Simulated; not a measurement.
Start from WSe₂ in the 2H-MoS2 type structure (space group P6_3/mmc, No. 194; a = 3.279 Å, c = 12.786 Å).

Computed with PBE-D3(BJ) (PAW; 420 eV plane waves; no SOC).

One change was made to it. Results:

The volume per atom rises by 1.80 Å³, from 19.84 Å³ to 21.64 Å³; the band gap grows by 0.36 eV, from 0.87 eV to 1.23 eV; the layer repeat distance comes out as 6.97 Å; the gap between layers comes out as 3.60 Å; the gap character (in this cell's own zone, which can be folded) is still indirect, Γ → K–Γ (47 % along).

Question: What was done to the base?
A. two layers a cell, second turned by 180° and shifted so that Se lies over Se, start P6_3/mmc
B. two layers a cell, second not turned but shifted so that its W lies over Se of the first, start P-6m2

Answer: A, two layers a cell, second turned by 180° and shifted so that Se lies over Se, start P6_3/mmc. For comparison, the band gap in other runs: option B gives 0.91 eV; one layer a cell, with the next layer straight above it (also Se over Se), start P-6m2, gives 1.24 eV.

Spin-orbit coupling is missing from the scalar runs, and it is large for W. Each relaxation kept the symmetry of its starting cell; stability was not tested. Labels are those of the standard path for the cell's own space group.
